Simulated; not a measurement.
A periodic model of amorphous Ti20O45P2:

```
CELL_PARAMETERS angstrom
      9.48330     0.11017    -0.11739
      0.11017     9.51616    -0.09740
     -0.11739    -0.09740     9.27716
ATOMIC_POSITIONS crystal
  Ti 0.58664 0.33944 0.61680
  Ti 0.23848 0.18303 0.05865
  Ti 0.25940 0.41926 0.54688
  Ti 0.05029 0.63784 0.68280
  Ti 0.92250 0.20041 0.98890
  Ti 0.67638 0.87772 0.32214
  Ti 0.31789 0.78479 0.57365
  Ti 0.92038 0.33602 0.47173
  Ti 0.18560 0.07495 0.68499
  Ti 0.49156 0.10731 0.89638
  Ti 0.80764 0.07933 0.67945
  Ti 0.31065 0.99409 0.31857
  Ti 0.77285 0.87027 0.96921
  Ti 0.26819 0.61829 0.22965
  Ti 0.44643 0.32930 0.24846
  Ti 0.06992 0.62089 0.00061
  Ti 0.74994 0.50714 0.86353
  Ti 0.18871 0.89028 0.93967
  Ti 0.37195 0.44688 0.89854
  Ti 0.68939 0.72972 0.62019
  O  0.31282 0.45580 0.36173
  O  0.34605 0.99657 0.82490
  O  0.60226 0.96761 0.96025
  O  0.31820 0.26144 0.88663
  O  0.08035 0.29377 0.06556
  O  0.04575 0.43973 0.57686
  O  0.21680 0.61631 0.56240
  O  0.09586 0.95180 0.33295
  O  0.84547 0.45525 0.33475
  O  0.41043 0.42982 0.67764
  O  0.58695 0.18441 0.74291
  O  0.71206 0.92663 0.62331
  O  0.48711 0.74309 0.64349
  O  0.26580 0.98547 0.10680
  O  0.60653 0.44357 0.22128
  O  0.17243 0.81556 0.73348
  O  0.83819 0.04167 0.87261
  O  0.28837 0.18603 0.27468
  O  0.22175 0.23545 0.60269
  O  0.95440 0.56279 0.84161
  O  0.46842 0.20250 0.08936
  O  0.83190 0.99240 0.37403
  O  0.29378 0.98022 0.53229
  O  0.77998 0.25080 0.56487
  O  0.56736 0.47537 0.90968
  O  0.72836 0.72302 0.84857
  O  0.90043 0.70905 0.60267
  O  0.83818 0.32085 0.86136
  O  0.93393 0.04256 0.13401
  O  0.20819 0.54656 0.85800
  O  0.99524 0.06659 0.63572
  O  0.66646 0.71917 0.42321
  O  0.25054 0.72381 0.05013
  O  0.79311 0.27458 0.13586
  O  0.73782 0.81289 0.15118
  O  0.51983 0.29134 0.44277
  O  0.31701 0.76585 0.35600
  O  0.99272 0.19607 0.35612
  O  0.50362 0.96832 0.31317
  O  0.35195 0.46067 0.10736
  O  0.81179 0.53253 0.07607
  O  0.69419 0.50875 0.65857
  O  0.10949 0.07922 0.90256
  O  0.08613 0.58574 0.19753
  O  0.00634 0.80650 0.96923
  P  0.96579 0.04131 0.29762
  P  0.76416 0.42729 0.18773
```

Methods: PBE, scalar-relativistic without spin-orbit coupling; r2SCAN, scalar-relativistic without spin-orbit coupling; HSE06, scalar-relativistic without spin-orbit coupling. Neutral PBE cell, which sets geometry, pressure and energy: sampling: a 2×2×2 Γ-centred mesh; Fermi-Dirac width 0.02 eV; no spin polarisation. Exact exchange is cut at the faces of this 9 Å cell, which leaves hybrid gaps a finite-size error.

Preparation: random packing, a CHGNet melt and quench, and a DFT relaxation. O atoms were pushed apart under 1.9 Å during the dynamics, to hinder bonds among them. The hot cell started wider than the set density and was brought back towards it in steps. It is the lowest in DFT energy of 2 quenches. It is a model cell: composition and starting density were chosen by hand, and all elements were melted together. No dispersion term was used. Its density started from a set value of 3.45 and ended at 3.45 g/cm³. The quench (nominally 360 K/ps over its main leg) was far faster than any real one, so the model tends to hold more defects than a real film. One small periodic cell is one sample of the glass; other quenches scatter about these values. The volume was held where the preparation left it and the shape relaxed.

Problem. Give the pressure, the energy against reference phases and the spacing of the highest filled and lowest empty levels.

Solution. 
```json
{
  "Pressure on a 2×2×2 Γ-centred mesh": "0.37 GPa",
  "Largest force and stress component on that mesh (the relaxation ran on the zone centre alone)": "0.21 eV/Å and 0.4 GPa",
  "Energy relative to anatase TiO2 + P2O5 (Fdd2) (lowest mix at this level among the phases computed, not always the ambient ones)": "0.107 eV/atom",
  "Level gap on a 2×2×2 Γ-centred mesh (PBE)": "2.31 eV",
  "Level gap at the zone centre (PBE)": "2.38 eV",
  "Level gap at the zone centre (r2SCAN)": "2.72 eV",
  "Level gap at the zone centre (HSE06)": "3.91 eV",
  "Distance between the nearest levels spread over more than a fifth of the atoms or a third of the atoms of their main element (six at least) (PBE, zone centre)": "2.53 eV"
}
```

Problem. At PBE and the zone centre, how localised are the states just below and above the Fermi level (participation number: the atoms over which a state spreads)?

Solution. The highest filled state is spread over 13.2 atoms' worth, largest on O50, with weights by element (charge in smoothed Voronoi cells) O 0.93, Ti 0.07, P 0.00. The lowest empty state is spread over 7.4 atoms' worth, largest on Ti18, with weights by element (charge in smoothed Voronoi cells) Ti 0.77, O 0.23, P 0.00.

The highest filled state falls only just short of a fifth of the atoms, so it is a borderline case and no clear defect state. The lowest empty state sits on fewer atoms, but on more than a third as many as there are Ti atoms.

Bonds are counted up to Ti-Ti 3.12 Å, Ti-O 2.48 Å, Ti-P 2.74 Å, O-O 1.58 Å, O-P 2.08 Å, P-P 2.50 Å. Two cations that share two anions don't count as bonded, nor two that share one unless they lie closer than Ti-Ti 3.04 Å, Ti-P 2.66 Å, P-P 2.29 Å.

Added carriers, by PBE, scalar-relativistic without spin-orbit coupling on the zone centre alone. Charged cells keep the cell fixed and stand in a uniform background, with no image correction, at a width of 0.01 eV; where the count is odd the moment is locked at 1 μB, unless the neutral cell bore moments. Each starts from the undistorted neutral geometry alone. PBE's self-interaction favours spread-out carriers, so it can miss traps that a hybrid finds.

Problem. What happens at PBE when the cell takes an extra electron and the atoms relax?

Solution. Relaxation lowers the charged cell by 0.24 eV. The largest moves are O65 0.12 Å, Ti18 0.09 Å, O34 0.06 Å, O50 0.05 Å. The level that holds the added charge spreads over 6.1 atoms' worth, most on Ti18 (weight 0.28): a partly localised carrier. No bond crosses its cut-off with a change of over 0.15 Å (metal-metal contacts aside). Made neutral again at that geometry, the cell lies +0.37 eV from the neutral start.

Problem. What happens at PBE when the cell takes a hole and the atoms relax?

Solution. Relaxation lowers the charged cell by 0.25 eV. The largest moves are O41 0.19 Å, Ti15 0.18 Å, O45 0.13 Å, Ti10 0.13 Å. The level that was emptied spreads over 3.6 atoms' worth, most on O41 (weight 0.42): a localised (trapped) carrier, which neighbours of that atom can share. No bond crosses its cut-off with a change of over 0.15 Å (metal-metal contacts aside). Made neutral again at that geometry, the cell lies +0.81 eV from the neutral start.
